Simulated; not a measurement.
**How the band gap of YN (model structure, started from the HgO type, Fm-3m, No. 225, 6 atoms in the cell) moves with the method**

No measured value is used here.

```tsv
level (code)	value (eV)	cell (Å³/atom)
LDA	0.02	14.00
PBE	?	14.76
PBEsol	0.07	14.32
PBE-D3(BJ)	0.17	14.43
r²SCAN	?	14.67
r²SCAN+rVV10	0.54	14.56
```

Problem. Some entries are withheld; supply them.

Solution. 
- PBE, value (eV): 0.21
- r²SCAN, value (eV): 0.58

Computed values are for a static lattice. Spin–orbit coupling is included only where a level's name says +SOC; with heavier elements it mostly lowers gaps and can invert bands.  Each level is taken at its own relaxed cell. Cutoffs differ between the levels. The program's density-functional and Hartree–Fock values are scalar-relativistic unless marked +SOC, with PAW data made under PBE.

A model structure was made by putting elements into a prototype or built by hand; here it ended with the formula and space group of a phase in our tables.
